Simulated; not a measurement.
```yaml
crystal:
  lattice:
    - [0.00000, 4.30728, 4.30728]
    - [4.29741, 0.00987, 4.29741]
    - [4.30728, 4.30728, 0.00000]
  atoms:
    - { symbol: Zn, position: [0.00000, 0.00000, 0.00000] }
    - { symbol: Zn, position: [0.00000, 0.00000, 0.50000] }
    - { symbol: Mg, position: [0.00000, 0.50000, 0.00000] }
    - { symbol: Zn, position: [0.00000, 0.50000, 0.50000] }
    - { symbol: Zn, position: [0.50000, 0.00000, 0.00000] }
    - { symbol: Zn, position: [0.50000, 0.00000, 0.50000] }
    - { symbol: Mg, position: [0.50000, 0.50000, 0.00000] }
    - { symbol: Mg, position: [0.50000, 0.50000, 0.50000] }
    - { symbol: O, position: [0.25001, 0.25490, 0.24508] }
    - { symbol: O, position: [0.25001, 0.25490, 0.75001] }
    - { symbol: O, position: [0.25492, 0.74510, 0.24999] }
    - { symbol: O, position: [0.25255, 0.74235, 0.75255] }
    - { symbol: O, position: [0.74745, 0.25765, 0.24745] }
    - { symbol: O, position: [0.74508, 0.25490, 0.75001] }
    - { symbol: O, position: [0.74999, 0.74510, 0.24999] }
    - { symbol: O, position: [0.74999, 0.74510, 0.75492] }
```

The mixing enthalpy is taken against the end members in the rock salt type (which need not be the stable form of ZnO), relaxed in the same cell and mesh.

Methods: PBE (plane waves to 420 eV, PAW); HSE06 (plane waves to 420 eV, PAW). Geometries and values that name no level are of the first. Spin–orbit coupling is left out; PBE gaps are too small against experiment. Its k-point mesh 4×4×4, Fermi–Dirac width 0.01 eV. HSE06 ran on meshes of its own (3×3×3); its edges and gaps are taken over the mesh and over extra points off it, mostly where PBE has its edges.

Give the composition and order of this alloy cell, and its volume, bond lengths, mixing enthalpy and gap.

A 16-atom cell of (Mg,Zn)O started in the rock salt structure, site fractions Mg 0.375, Zn 0.625, short-range order -0.07 in the first shell of the mixed sites (0 is random, a negative value favours unlike neighbours), space group R-3m at the end, an ordered arrangement that its symmetry holds.
| Item | Result |
|---|---|
| volume per atom | 9.95 Å³ |
| O–Zn bonds | 2.164 Å on average, from 2.151 to 2.173 (30) |
| Mg–O bonds | 2.130 Å on average, from 2.130 to 2.130 (18) |
| mixing enthalpy per site of the mixed sublattice | -7 meV |
| departure of the mean lattice parameter from Vegard's line | under 0.15 %, inside the noise of the relaxations |
| PBE gap over the mesh and listed points off it | 1.54 eV |
| HSE06 gap (3×3×3 mesh) | 3.29 eV |
